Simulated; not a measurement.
```
SnSr4Zr3O12
1.0
    4.13523     4.10571    -0.00173
   -4.13662     4.10715     0.00486
   -0.00669     0.00315     8.27805
Sr Zr Sn O
4 3 1 12
Direct
  0.99005   0.00785   0.00496
  0.00155   0.99780   0.49756
  0.49993   0.49688   0.99470
  0.49167   0.50878   0.50781
  0.49580   0.00283   0.25126
  0.49580   0.00283   0.75126
  0.99580   0.50283   0.25126
  0.99580   0.50283   0.75126
  0.53945   0.04634   0.00103
  0.45216   0.95932   0.50148
  0.95145   0.46010   0.00037
  0.04014   0.54555   0.50214
  0.28986   0.70855   0.21253
  0.20922   0.78772   0.79210
  0.70173   0.29712   0.28998
  0.78237   0.21794   0.71040
  0.19791   0.20495   0.25058
  0.28453   0.29300   0.75196
  0.79369   0.80071   0.25194
  0.70707   0.71266   0.75055
```

Level of theory: PBE (plane waves to 420 eV, PAW). No spin–orbit coupling. Its k-point mesh 4×4×3, Fermi–Dirac width 0.01 eV.

Problem. Give the composition and order of this alloy cell, and its volume, bond lengths and gap.

Solution. A 20-atom cell of Sr(Zr,Sn)O3 started in the perovskite structure, site fractions Zr 0.750, Sn 0.250, short-range order -0.33 among the nearest mixed sites of the first mixed sublattice (0 is random, a negative value favours unlike neighbours), space group P-1 at the end.
The volume per atom is 14.06 Å³. The O–Sr bonds (within 1.22 times the sum of covalent radii) is 2.775 Å on average, from 2.511 to 3.175 (32), the Sr–Zr bonds (within 1.22 times the sum of covalent radii) is 3.577 Å on average, from 3.518 to 3.638 (24) and the O–Zr bonds (within 1.22 times the sum of covalent radii) comes out as 2.105 Å on average, from 2.099 to 2.111 (18). The Sn–Sr bonds (within 1.22 times the sum of covalent radii) is 3.568 Å on average, from 3.524 to 3.619 (8) and the PBE gap over the mesh and listed points off it comes out as 3.82 eV.
